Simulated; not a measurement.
**A computed series for CdGa2Se4: response to strain**

Base system: CdGa₂Se₄ (space group I-4, No. 82).

```
CdGa2Se4
1.0
   -2.86313     2.86313     5.39049
    2.86313    -2.86313     5.39049
    2.86313     2.86313    -5.39049
Se Ga Cd
4 2 1
Direct
  0.39539   0.41686   0.53253
  0.58314   0.11567   0.97852
  0.88433   0.86285   0.46747
  0.13715   0.60461   0.02148
  0.75000   0.25000   0.50000
  0.50000   0.50000   0.00000
  0.00000   0.00000   0.00000
```

Strains are applied to the cell and any free atomic positions relax.

Computed with plane-wave PAW DFT at the PBEsol level (unnamed code 420 eV), scalar-relativistic without spin-orbit coupling.

```
isotropic strain (%)  band gap (eV)
--------------------  -------------
0                              1.37
0.75                           1.34
1.5                               ?
2.25                           1.27
3                              1.23
```

Problem. Fit E_g = E₀ + Dε (ε in %) to the rows shown and predict the withheld row.

Solution. Least squares on the printed values gives E₀ = 1.37 eV, D = -46.7 meV per % of strain (largest residual 0.00 eV); this predicts 1.30 eV, and the run gives 1.31 eV, in agreement.

Whether these cells are dynamically stable was not tested.
